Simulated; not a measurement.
**A computed series for TlBr: response to strain**

Consider TlBr in the CsCl type structure (space group Pm-3m, No. 221).

```
CELL_PARAMETERS angstrom
      3.91453     0.00000     0.00000
      0.00000     3.91453     0.00000
      0.00000     0.00000     3.91453
ATOMIC_POSITIONS crystal
  Tl 0.00000 0.00000 0.00000
  Br 0.50000 0.50000 0.50000
```

Cartesian axes are those of the cell as printed.

Strains are applied to the cell and any free atomic positions relax; under biaxial strain the out-of-plane vector relaxes too.

Calculations: Kohn–Sham DFT with the PBEsol functional, run with PAW and 420 eV plane waves, scalar-relativistic without spin-orbit coupling.

| biaxial strain, plane normal [111], relaxed out of plane (%) | out-of-plane strain (%) |
|---|---|
| 0 | 0.00 |
| 0.42 | -0.41 |
| 0.83 | -0.78 |
| 1.25 | ? |
| 1.67 | -1.46 |
| 2.08 | -1.74 |
| 2.5 | -2.03 |

Task: Fit ε⊥ = −νε + γε² (strains in %) to the rows shown and predict the withheld row.

Result: Least squares on the printed values gives ν = 1.00 (the biaxial Poisson response) and γ = 0.076 (largest residual 0.01 %); this predicts -1.13 %, and the run gives -1.13 %, in agreement.

No phonon test of stability was made.
